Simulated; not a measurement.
CdTe (zinc blende, F-43m): three-phonon plus isotope scattering at 300 K, which omits the four-phonon, boundary and defect scattering of a real crystal, from the program (plane waves, PAW) with several functionals, beside measured values. Phonon and k meshes: LDA 6×6×6 / 6×6×6; PBEsol 6×6×6 / 6×6×6; PBE 6×6×6 / 6×6×6. Dynamical quadrupoles are not included in the interpolation of the phonons between the solved wave vectors. Spin-orbit coupling is not included. Unless called populations, κ holds the coherence term between modes besides the Boltzmann populations. Scattering mesh 13×13×13. Misses against the measured value stand in brackets.

```tsv
quantity	LDA	PBEsol	PBE	measured
lattice thermal conductivity (W/(m K))	10.4 (+39 %)	8.93 (+19 %)	6.41 (-15 %)	7.50
```

Static volumes: LDA 32.91, PBEsol 34.18, PBE 36.24 Å³/atom. The lattice thermal conductivity falls with the volume in this order; PBE lies closest to the measured value, and PBE is low by 15 %.

These misses hold whatever the vibrational approximation and the meshes add; that part was not separated from the functional's.

Measured values: Cormac Toher, Corey Oses, Jose J. Plata et al., Physical Review Materials (2017), arXiv:1611.05714.

The PAW data sets were generated under PBE and serve the other functionals too.

The program is a quantum-chemistry and plane-wave code.
